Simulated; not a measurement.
Start from a 20-atom supercell of KTaO3 in the cubic perovskite structure (space group Pm-3m, No. 221; a = 3.985 Å) at its relaxed geometry.

The values are results of PBEsol/PAW, no spin-orbit coupling, not measurements.

One neutral defect a cell, atoms relaxed at fixed cell.

One change was made to it. Results:

```json
[
 {"quantity": "total moment of the cell", "base": "–", "after": "0.6 μB"},
 {"quantity": "pressure", "base": "0.0 GPa", "after": "6.8 GPa"},
 {"quantity": "gap of the supercell", "base": "2.14 eV", "after": "zero"},
 {"quantity": "largest displacement of a host atom from its site in the perfect cell", "base": "–", "after": "0.06 Å"}
]
```

Question: Which change produced these results?
A. Li interstitial (started 1.73 Å from the nearest host atom)
B. Zr on a Ta site
C. Ta on a K site (antisite), symmetric start
D. Ta interstitial (started 1.99 Å from the nearest host atom)
E. O on a K site (antisite)

Answer: B, Zr on a Ta site. For comparison, the total moment of the cell in the other runs: Li interstitial (started 1.73 Å from the nearest host atom) gives 0.0 μB; Ta interstitial (started 1.99 Å from the nearest host atom) gives 2.2 μB; Ta on a K site (antisite), symmetric start gives 2.9 μB; O on a K site (antisite) gives 3.0 μB.

Other magnetic orders, which the real material may have, were not ruled out. The cell is small, so the values are those of an ordered compound at a high defect concentration; dilute-limit values will differ. The mesh was chosen for an insulator and is coarse for the gapless case. Defects with a symmetric start kept the site's symmetry and may sit on a saddle; the others started slightly shaken. With Ta present, leaving out spin-orbit coupling can change the band edges. Starting moments died away, wholly or in part, for Li interstitial (started 1.73 Å from the nearest host atom); another magnetic solution may exist. No Hubbard U is applied, and correlation can decide whether such a compound is a metal.
